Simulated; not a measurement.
The reference is C in the diamond structure (space group Fd-3m, No. 227; a = 3.5317 Å). Axes: x, y, z lie along the cube axes.

Calculations: Kohn–Sham DFT with the LDA functional, run with PAW and 420 eV plane waves, scalar-relativistic without spin-orbit coupling.

Strains are applied to the cell and any free atomic positions relax.

One change was made to it. Results:

```csv
quantity,base,after
"valence-band top at Γ (three highest levels, from the VBM)","0.00, 0.00, 0.00 eV","0.00, -0.01, -0.02 eV"
"pressure (mean of the normal stresses, compression positive)",0.00 GPa,0.01 GPa
band gap,4.17 eV,4.16 eV
energy relative to the base (free energy F),0 meV/atom,+0.4 meV/atom
```

Q: Which of these changes matches the shifts?
A) tensor shear ε_xy = +0.86 %
B) tensor shear ε_xy = +0.29 %
C) tensor shear ε_xy = +1.43 %
D) tensor shear ε_xy = +2.00 %
E) tensor shear ε_xy = +1.14 %

A: B, tensor shear ε_xy = +0.29 %. For comparison, the band gap in the other runs: tensor shear ε_xy = +1.14 % gives 4.06 eV; tensor shear ε_xy = +2.00 % gives 3.86 eV; tensor shear ε_xy = +0.86 % gives 4.10 eV; tensor shear ε_xy = +1.43 % gives 4.01 eV.

Whether these cells are dynamically stable was not tested.
